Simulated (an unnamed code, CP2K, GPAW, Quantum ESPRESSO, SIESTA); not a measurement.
# Code comparison for a (001) slab of Y (cut from a parent of space group no. 194; 4 atoms in the cell)

Self-consistent single point, at a second geometry (lattice scaled in the plane by 0.98). First geometry:

```yaml
crystal:
  lattice:
    - [3.63752, 0.00000, 0.00000]
    - [-1.81876, 3.15018, 0.00000]
    - [0.00000, 0.00000, 24.73850]
  atoms:
    - { symbol: Y, position: [0.00000, 0.00000, 0.67662] }
    - { symbol: Y, position: [0.00000, 0.00000, 0.44113] }
    - { symbol: Y, position: [0.33333, 0.66667, 0.32338] }
    - { symbol: Y, position: [0.66667, 0.33333, 0.55887] }
```

Shared settings, as the unnamed code writes them: kpoints.mp_grid.grid = 10 10 1; scf.occupations.method = gaussian; scf.occupations.width = 0.2 eV. Potentials and cutoffs stand in the table.

```csv
code,model,ΔF from the first geometry (meV/atom),largest force (eV/Å),cutoff
GPAW,"PBE, GPAW PAW datasets PBE (gpaw-data 1.0.1)",-9.3,0.230,600 eV
unnamed code,"PBE, PAW files",-9.2,0.230,420 eV
SIESTA,"GGA PBE, numerical atomic orbitals DZP, PseudoDojo PBE standard norm-conserving potentials (rewritten from UPF to PSML)",-10.2,0.239,grid 400 Ry
CP2K,"PBE, GPW, DZVP-MOLOPT-PBE-GTH basis, GTH-PBE potentials (POTENTIAL_UZH)",-6.5,0.224,grid 500 Ry
Quantum ESPRESSO,"PBE, PseudoDojo standard norm-conserving (PBE) pseudopotentials",-9.1,0.229,75 Ry
```

Size of the force on each atom (eV/Å): Sizes of forces hide their directions.

```
code                 Y1     Y2     Y3     Y4
----------------  -----  -----  -----  -----
GPAW              0.187  0.200  0.156  0.230
unnamed           0.185  0.202  0.157  0.230
SIESTA            0.188  0.208  0.158  0.239
CP2K              0.146  0.203  0.125  0.224
Quantum ESPRESSO  0.184  0.201  0.155  0.229
```

On the unnamed code's run: the two faces of this cut differ, and no dipole correction was used.

The spread over the programs that give each value: ΔF from the first geometry within 3.7 meV/atom; largest force within 0.015 eV/Å.

SIESTA and CP2K use small atom-centred bases, whose incompleteness enters pressures, forces and empty levels differently from a plane-wave cutoff.

The starting cell was generated: these elements placed on a structure prototype, without a prior relaxation; it need not be a known phase or ordering of this composition. The slab is cut from that crystal, and its faces are unrelaxed. Its lattice was rescaled in the plane by a random factor within 2.5 % of one. For this run, on top of that: lattice scaled in the plane by 0.98.

Left out of this page: ABINIT (with a known weakness of the program).

Keys are those of the unnamed code.
